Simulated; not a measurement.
**NiO: element substitutions**

Consider NiO in the rock salt structure (space group Fm-3m, No. 225; a = 4.117 Å; ferromagnetic).

Each row replaces one element on all its sites; cell and atoms are relaxed.

Level of theory: PBEsol (PAW; 420 eV plane waves; scalar-relativistic without spin-orbit coupling), earlier PAW set.

| change | magnetic state | volume per atom | largest site moment |
|---|---|---|---|
| base | ferromagnetic | 8.72 Å³ | 1.04 μB |
| O → C | non-magnetic | 8.12 Å³ | 0.00 μB |
| Ni → H | ferromagnetic | 5.04 Å³ | 0.89 μB |
| Ni → Fe | ferromagnetic | 9.57 Å³ | 3.42 μB |

Stability against distortions was not tested. As relaxed here, NiC and HO are hypothetical phases, not in the database extracts checked. Seeded moments were not kept for O → C. No Hubbard U is applied and the magnetic state is the run's own (NiO ferromagnetic; FeO ferromagnetic); other magnetic orders, which need larger cells, were not tried and can change the gap. Spin-polarised in the final run: base, HO and FeO; the other runs are not. In its common phase, real NiO is an antiferromagnetic insulator at low temperature. In its common phase, real FeO is an antiferromagnetic insulator at low temperature.
